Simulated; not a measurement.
# 2 layers of GaN-ML, started at antiparallel, shifted by (2/3,1/3) (facing Ga atop Ga, which symmetry holds and which is mostly a maximum against sliding; GaN-ML a predicted or substrate-bound sheet, here free)

Levels used, each named beside its values: PBE+D3(BJ) (plane waves to 420 eV, PAW); PBE+D3(BJ) with spin-orbit coupling (plane waves to 420 eV, PAW); HSE06 (plane waves to 420 eV, PAW). Geometries and values that name no level are of the first. Values not marked SOC have no spin–orbit coupling; PBE gaps are too small against experiment. Its k-point mesh 12×12×1, Fermi–Dirac width 0.01 eV. HSE06 ran on meshes of its own (9×9×1); its edges and gaps are taken over the mesh and over extra points off it, mostly where PBE has its edges. A dipole correction is on.

```
Quantity                                                                                                       Value
---------------------------------------------------------------------  ---------------------------------------------
gap between facing atomic planes                                                                              3.55 Å
step of the vacuum level across the stack (top less bottom)                                                  0.00 eV
interaction energy of the frozen layers                                                                 -16.5 meV/Å²
interaction energy without the D3 term at this geometry                                                  +2.2 meV/Å²
PBE gap over the mesh and listed points off it                         1.84 eV, indirect (lowest direct gap 2.11 eV)
valence and conduction edges under the vacuum level of the lower face                               5.36 and 3.52 eV
HSE06 gap at the same geometry                                                                               3.06 eV
PBE+SOC gap at the same geometry                                                                             1.84 eV
```

```yaml
crystal:
  lattice:
    - [3.20705, 0.00000, 0.00000]
    - [-1.60352, 2.77738, 0.00000]
    - [0.00000, 0.00000, 21.35000]
  atoms:
    - { symbol: Ga, position: [0.33333, 0.66667, 0.41694] }
    - { symbol: N, position: [0.66667, 0.33333, 0.41632] }
    - { symbol: Ga, position: [0.33333, 0.66667, 0.58306] }
    - { symbol: N, position: [0.00000, 0.00000, 0.58368] }
```
